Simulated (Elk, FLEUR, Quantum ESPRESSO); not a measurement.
**TbRh5 (P6/mmm, 6 atoms in the cell) computed with different codes at matched settings**

Self-consistent single point.

```
TbRh5
1.0
    5.06525     0.00000     0.00000
   -2.53262     4.38663     0.00000
    0.00000     0.00000     4.21068
Tb Rh
1 5
Direct
  0.00000   0.00000   0.00000
  0.33333   0.66667   0.00000
  0.66667   0.33333   0.00000
  0.50000   0.00000   0.50000
  0.50000   0.50000   0.50000
  0.00000   0.50000   0.50000
```
Moments meant for the start (each program seeds them in its own way; μB, in the order of the atoms Tb Rh Rh Rh Rh Rh): 6.0 0.0 0.0 0.0 0.0 0.0.

All programs got the same cell, k-point mesh and kind of occupations, and the same starting moments (in FLEUR's words: jspins = 2; fermiSmearingEnergy = 0.00183747 Htr; mesh (inpgen div1-3) = 5 5 5); potentials, basis and cutoffs are each program's usual ones.

| code | model | size of the net moment (μB/atom) | cutoff |
|---|---|---|---|
| FLEUR | PBEsol, all-electron FLAPW (FLEUR), scalar-relativistic valence | 1.05 | Kmax 3.8 1/bohr |
| Elk | PBEsol, all-electron FP-LAPW, Elk's shipped species files, APW+lo basis with extra local orbitals | 1.04 | rgkmax 7.5 |
| Quantum ESPRESSO | PBEsol, SSSP 1.1.2 efficiency (PBE) pseudopotentials | 1.05 | 60 Ry |

The spread over the programs that give each value: size of the net moment within 0.01 μB/atom.

The starting cell comes from a database of computed structures (which also holds hypothetical and non-ambient phases and stackings), without a prior relaxation at this level. Its lattice was rescaled by a random factor within 2.5 % of one. On FLEUR's run: Spin-orbit coupling is off. With one magnetic atom in the cell only a parallel order is possible. With U or open f shells several self-consistent states can exist. The f electrons are in the valence without U or exact exchange, which can misplace them near the Fermi level. Spin-orbit terms, which matter for f shells, are left out. Values depend on the basis (sphere radii, cutoffs, local orbitals), which need not be converged.

**Question.** Why do the programs differ, and what cannot be compared?

**Answer.** Differences of this kind can come from the potentials, where these differ, and from what each basis and cutoff leave unconverged. The valence holds different numbers of electrons (FLEUR 94, Quantum ESPRESSO 104). The zero of total energies and Fermi levels follows the potentials and each program's conventions, so they are not compared here. FLEUR and Elk treat all electrons, but the usual bases taken here (sphere radii, linearisation, local orbitals, empty states) were not tested for convergence, so the values are no reference for the others. Site moments depend on each program's spheres or projections; the total moment of the cell does not.

Left out of this page: unnamed code (with a known weakness of the program).
